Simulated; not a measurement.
Starting structure for the (111)A surface of zinc-blende AlAs, Al-terminated, 2x2 with 2 H on 4 top atoms (bottom of the slab: 3 H on 4 bottom sites).

```yaml
crystal:
  lattice:
    - [8.10148, 0.00000, 0.00000]
    - [-4.05074, 7.01609, 0.00000]
    - [0.00000, 0.00000, 30.00000]
  atoms:
    - { symbol: As, position: [0.00000, 0.00000, 0.32051] }
    - { symbol: As, position: [0.50000, 0.00000, 0.32051] }
    - { symbol: As, position: [0.00000, 0.50000, 0.32051] }
    - { symbol: As, position: [0.50000, 0.50000, 0.32051] }
    - { symbol: Al, position: [0.33333, 0.16667, 0.34808] }
    - { symbol: Al, position: [0.83333, 0.16667, 0.34808] }
    - { symbol: Al, position: [0.33333, 0.66667, 0.34808] }
    - { symbol: Al, position: [0.83333, 0.66667, 0.34808] }
    - { symbol: As, position: [0.33333, 0.16667, 0.43076] }
    - { symbol: As, position: [0.83333, 0.16667, 0.43076] }
    - { symbol: As, position: [0.33333, 0.66667, 0.43076] }
    - { symbol: As, position: [0.83333, 0.66667, 0.43076] }
    - { symbol: Al, position: [0.16667, 0.33333, 0.45832] }
    - { symbol: Al, position: [0.66667, 0.33333, 0.45832] }
    - { symbol: Al, position: [0.16667, 0.83333, 0.45832] }
    - { symbol: Al, position: [0.66667, 0.83333, 0.45832] }
    - { symbol: As, position: [0.16667, 0.33333, 0.54101] }
    - { symbol: As, position: [0.66667, 0.33333, 0.54101] }
    - { symbol: As, position: [0.16667, 0.83333, 0.54101] }
    - { symbol: As, position: [0.66667, 0.83333, 0.54101] }
    - { symbol: Al, position: [0.00000, 0.00000, 0.56857] }
    - { symbol: Al, position: [0.50000, 0.00000, 0.56857] }
    - { symbol: Al, position: [0.00000, 0.50000, 0.56857] }
    - { symbol: Al, position: [0.50000, 0.50000, 0.56857] }
    - { symbol: As, position: [0.00000, 0.00000, 0.65126] }
    - { symbol: As, position: [0.50000, 0.00000, 0.65126] }
    - { symbol: As, position: [0.00000, 0.50000, 0.65126] }
    - { symbol: As, position: [0.50000, 0.50000, 0.65126] }
    - { symbol: Al, position: [0.33333, 0.16667, 0.67882] }
    - { symbol: Al, position: [0.83333, 0.16667, 0.67882] }
    - { symbol: Al, position: [0.33333, 0.66667, 0.67882] }
    - { symbol: Al, position: [0.83333, 0.66667, 0.67882] }
    - { symbol: H, position: [0.00000, 0.00000, 0.26851] }
    - { symbol: H, position: [0.50000, 0.00000, 0.26851] }
    - { symbol: H, position: [0.00000, 0.50000, 0.26851] }
    - { symbol: H, position: [0.33333, 0.16667, 0.73149] }
    - { symbol: H, position: [0.83333, 0.16667, 0.73149] }
```

All values below come from PBE (plane waves to 420 eV, PAW).

Set-up: 37 atoms, 13.9 Å thick at the start with caps and adatoms (thin: gaps and levels are the slab's own); mesh 3x3x1; 0.025 eV smearing; dipole correction on; 8 atoms held, the rest relaxed; no symmetry held; spin-polarised, no spin-orbit, no U. Held atoms (counted from 1): 9, 10, 11, 12, 13, 14, 15, 16.

Q: Which atoms move most when this structure relaxes, how far, and what energy is gained?

A: the energy falls by 0.94 eV. It is one candidate, not shown to be the stable structure of the face. Moves over a fifth of the largest (Å, atoms counted from 1):

```tsv
atom	Δx	Δy	Δz
Al31	0.00	-0.01	-0.59
As4	0.00	0.00	-0.35
H33	-0.03	0.02	0.20
H34	0.03	0.02	0.20
H35	0.00	-0.03	0.20
Al5	0.00	0.19	-0.01
Al8	-0.16	-0.09	-0.01
Al7	0.16	-0.09	-0.01
As1	0.03	-0.02	0.16
As3	0.00	0.03	0.16
As2	-0.03	-0.02	0.16
Al29	-0.05	-0.04	0.11
Al30	0.05	-0.04	0.11
Al32	0.00	0.06	0.10
H36	-0.01	-0.02	0.12
H37	0.01	-0.02	0.12
```

Path of the relaxation:

```
step  E − E_final (eV)
----  ----------------
1                0.940
3                0.179
5                0.169
7                0.165
8                0.140
10               0.024
13               0.001
15               0.000
```
